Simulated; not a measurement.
```
InNb2C
1.0
    3.16128     0.00000     0.00000
   -1.58064     2.73775     0.00000
    0.00000     0.00000    14.31293
Nb In C
4 2 2
Direct
  0.66667   0.33333   0.91747
  0.33333   0.66667   0.08253
  0.33333   0.66667   0.41747
  0.66667   0.33333   0.58253
  0.66667   0.33333   0.25000
  0.33333   0.66667   0.75000
  0.00000   0.00000   0.00000
  0.00000   0.00000   0.50000
```

Nb2InC (P6_3/mmc), PBEsol, DFPT electron-phonon coupling, linearised Boltzmann equation (plane waves, PAW, scalar-relativistic): the phonon-limited resistivity at 300 K is 17.2 μΩ·cm (x, the basal plane), 17.2 μΩ·cm (y, the basal plane), 31.9 μΩ·cm (z, c). Third figures are kept for the arithmetic.

Q: How anisotropic is it, and between which bounds lies a dense polycrystal with random grains and no boundary scattering?

A: Largest over smallest: 1.85. Upper bound, grains in series: (17.2 + 17.2 + 31.9)/3 = 22 μΩ·cm. Lower bound, grains side by side: 3/Σ(1/ρ) = 20 μΩ·cm. The best single-crystal direction lies 15 % under the lower bound.

Q: The current-weighted mean free path is 7.87 nm along x and 6.81 nm along z. How does ρ₀ℓ differ between these directions?

A: x: 17.2 × 7.87 = 13.5×10⁻¹⁶ Ω·m²; z: 31.9 × 6.81 = 22×10⁻¹⁶ Ω·m², a ratio of 1.60. The size effect in a wire also hangs on the velocities towards its walls, so the isotropic formulas don't carry over to this crystal.

A metal at this level (no band gap). Only scattering by harmonic phonons is included (no impurities, grain boundaries, electron-electron scattering or thermal expansion). Spin-orbit coupling is left out. Halving the electron mesh (32x32x8) moves the resistivity by up to 1 % at 300 K, the mean free path by up to 5 %. Smearing 0.20 eV; phonons on a 5x5x1 q mesh, which this run doesn't test.

Computed structure with no diffraction record at hand here (it may be known, metastable or hypothetical): Nb2InC (P6_3/mmc).
